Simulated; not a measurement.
Step by step: formation energy of the neutral P_i + V_P in InP (zinc blende, F-43m)

This concerns the formation energy of the neutral P_i + V_P in InP (zinc blende, F-43m). Reaction: 32 InP (zinc blende) → cell A.

A: a supercell of 64 sites of InP (zinc blende, F-43m) with one empty P site amid 4 In; P off the lattice sites (4 In at 2.65–2.70 Å and 6 P at 3.01–3.10 Å); the closest two of these centres are 5.2 Å apart; spin state with PBE: net moment 2.5 μB a cell, a fractional value that goes with partly filled levels. The cell was relaxed only within the symmetry of its start (R3m), which holds the interstitial P near the tetrahedral site. Forms of lower symmetry, such as a split interstitial, were not tried and may lie well lower in energy.

Method: PAW, neutral cells at 0 K with nuclei at rest, on structures from PBE. The program runs with its default PAW set. Other levels take these structures. The lattices are those relaxed with PBE, so at other levels the solids can be strained. Larger cells are relaxed from a start prepared with the learned potential CHGNet till forces fall under 0.03 eV/Å, which some starts already meet. A dispersion term (D3(BJ), or D4 for r2SCAN) was computed beside these levels and is taken off wherever the name lacks it. The runs are scalar-relativistic, without spin-orbit coupling. Spin states are those reached from the starting moments, not proven ground states. Mesh and cell size may move defect energies by 0.1 eV or more.

Total energies of the cells in eV, at zero smearing width. They compare only within one column; the weights balance every element.

```csv
cell,atoms,weight,r2SCAN
A: InP:P_i + V_P,64,+1,-203887.49906
InP (zinc blende),64,−1,-203895.34817
```

r2SCAN: (-203887.49906) − (-203895.34817) = 7.849 eV.
